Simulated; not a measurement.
A structure of hcp Ti (0 0 1) on rock-salt MgO (1 1 1) (film strained to the substrate, faces as cut) off equilibrium:

```
CELL_PARAMETERS angstrom
      3.00776     0.00000    -0.00144
      1.50388     2.60480    -0.00031
     -0.88903    -0.21317    24.53171
ATOMIC_POSITIONS crystal
  Mg 0.60199 0.20796 0.05262
  Mg 0.96988 0.54711 0.15549
  Mg 0.32840 0.88887 0.25497
  Mg 0.68676 0.23055 0.35489
  Mg 0.04534 0.57201 0.45440
  Mg 0.40830 0.91196 0.55736
  O  0.29112 0.87637 0.10654
  O  0.64931 0.21805 0.20570
  O  0.00755 0.55973 0.30490
  O  0.36588 0.90125 0.40413
  O  0.72473 0.24255 0.50337
  Ti 0.32835 0.47541 0.66996
  Ti 0.02284 0.14636 0.75759
  Ti 0.38117 0.48670 0.85222
  Ti 0.07622 0.16072 0.93959
```

These are PBE (plane waves to 420 eV, PAW) values and carry that method's errors. Spin–orbit coupling is left out; the runs are not spin-polarised. Its k-point mesh 12×12×1, Fermi–Dirac width 0.05 eV.

**Question.** What forces act on the atoms (eV/Å, in the order given), and what is the pressure?

**Answer.** 
```json
[
 {"atom": "Mg1", "Fx": "0.012", "Fy": "0.032", "Fz": "0.071"},
 {"atom": "Mg2", "Fx": "-0.002", "Fy": "0.003", "Fz": "0.105"},
 {"atom": "Mg3", "Fx": "-0.001", "Fy": "0.000", "Fz": "0.167"},
 {"atom": "Mg4", "Fx": "0.001", "Fy": "0.000", "Fz": "-0.170"},
 {"atom": "Mg5", "Fx": "0.003", "Fy": "-0.002", "Fz": "-0.109"},
 {"atom": "Mg6", "Fx": "0.004", "Fy": "-0.002", "Fz": "-0.103"},
 {"atom": "O7", "Fx": "-0.040", "Fy": "0.056", "Fz": "-0.650"},
 {"atom": "O8", "Fx": "-0.001", "Fy": "0.003", "Fz": "-0.198"},
 {"atom": "O9", "Fx": "0.000", "Fy": "0.000", "Fz": "0.007"},
 {"atom": "O10", "Fx": "-0.001", "Fy": "0.001", "Fz": "0.205"},
 {"atom": "O11", "Fx": "-0.025", "Fy": "0.014", "Fz": "0.632"},
 {"atom": "Ti12", "Fx": "0.028", "Fy": "-0.017", "Fz": "-0.646"},
 {"atom": "Ti13", "Fx": "-0.004", "Fy": "0.001", "Fz": "0.129"},
 {"atom": "Ti14", "Fx": "0.021", "Fy": "-0.004", "Fz": "-0.166"},
 {"atom": "Ti15", "Fx": "0.005", "Fy": "-0.084", "Fz": "0.726"}
]
```

Pressure: -0.92 GPa.
